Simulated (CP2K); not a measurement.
# Several settings converged on the (110) slab of GaAs (cut from a parent of space group no. 216; 8 atoms in the cell)

```yaml
crystal:
  lattice:
    - [5.67825, 0.00000, 0.00000]
    - [0.00000, 4.01513, 0.00000]
    - [0.00000, 0.00000, 20.02272]
  atoms:
    - { symbol: As, position: [0.25000, 0.25000, 0.34960] }
    - { symbol: As, position: [0.75000, 0.75000, 0.44987] }
    - { symbol: As, position: [0.25000, 0.25000, 0.55014] }
    - { symbol: As, position: [0.75000, 0.75000, 0.65040] }
    - { symbol: Ga, position: [0.00000, 0.25000, 0.44987] }
    - { symbol: Ga, position: [0.50000, 0.75000, 0.34960] }
    - { symbol: Ga, position: [0.00000, 0.25000, 0.65040] }
    - { symbol: Ga, position: [0.50000, 0.75000, 0.55014] }
```

Base method: PBEsol, GPW, DZVP-MOLOPT-SR-GTH basis, GTH-PBE potentials (GTH_POTENTIALS) (CP2K 2026.2).

Base settings: CUTOFF = 600 Ry; REL_CUTOFF = 50 Ry; SMEAR/METHOD = FERMI_DIRAC; ELECTRONIC_TEMPERATURE = 232.09 K; KPOINTS/SCHEME = MONKHORST-PACK 2 3 1; GAMMA_CENTERED = T; XC_FUNCTIONAL = PBE:PBESOL; As/BASIS_SET = DZVP-MOLOPT-SR-GTH; As/POTENTIAL = GTH-PBE-q5; Ga/BASIS_SET = DZVP-MOLOPT-SR-GTH.

**The vacuum**

The mesh stays at the base's, so the ladder's end is converged at best in this setting alone.

Only quantities that move along the ladder and can be compared are tabulated; forces are left out, as grid noise moves with the cell; the gap is left out on so coarse a mesh.

| vacuum between outermost atoms (Å) | free energy less the last step's (meV/atom) |
|---|---|
| 3.0 | -68.75 |
| 5.0 | 3.82 |
| 7.0 | -0.19 |
| 10.0 | 0.08 |
| 14.0 | 0.05 |
| 30.0 | 0.00 |

Smallest vacuum between outermost atoms (Å) that holds the free energy within 2 meV/atom of the last step, with all finer ones: 7.0; the step before is off by 3.8 meV/atom.

**The k-point mesh**

Moved along: GAMMA_CENTERED.

Only quantities that move along the ladder and can be compared are tabulated.

```tsv
KPOINTS/SCHEME	free energy less the last step's (meV/atom)	largest difference of a force vector from the last step's (eV/Å)
MONKHORST-PACK 1 2 1	173.08	0.655
MONKHORST-PACK 2 3 1	49.43	0.086
MONKHORST-PACK 3 3 1	51.30	0.136
MONKHORST-PACK 3 5 1	7.17	0.028
MONKHORST-PACK 11 15 1	0.00	0.000
```

Coarsest KPOINTS/SCHEME that holds the forces within 0.02 eV/Å: not settled: the last two steps still differ by 0.028 eV/Å, over half the tolerance, so the ladder does not show it.

Coarsest KPOINTS/SCHEME that holds the free energy within 5 meV/atom: not settled: the last two steps still differ by 7.2 meV/atom, over half the tolerance, so the ladder does not show it.

**The cutoff of the density grid**

The mesh stays at the base's, so the ladder's end is converged at best in this setting alone.

Only quantities that move along the ladder and can be compared are tabulated; the gap is left out on so coarse a mesh.

| CUTOFF | free energy less the last step's (meV/atom) | largest difference of a force vector from the last step's (eV/Å) |
|---|---|---|
| 300 Ry | -81.46 | 3.824 |
| 420 Ry | -6.87 | 0.384 |
| 600 Ry | 1.94 | 0.067 |
| 720 Ry | 0.48 | 0.129 |
| 1200 Ry | 0.00 | 0.000 |

Coarsest CUTOFF that holds the free energy within 5 meV/atom of the last step, with all finer ones: 600 Ry; the step before is off by 6.9 meV/atom.

Coarsest CUTOFF that holds the forces within 0.02 eV/Å: not settled: the last two steps still differ by 0.13 eV/Å, over half the tolerance, so the ladder does not show it.

On the base run: the starting cell has typed, rounded lattice constants, without a prior relaxation at this level. The slab is cut from that crystal, and its faces are unrelaxed. Its lattice was rescaled by up to half a per cent. Spin polarisation is off, though cut faces can carry moments; a gap of a slab can lie between surface states. Values carry the incompleteness of an atom-centred basis. The potentials were made for another functional than the one used. In the base run, forces exceed 1 eV/Å.
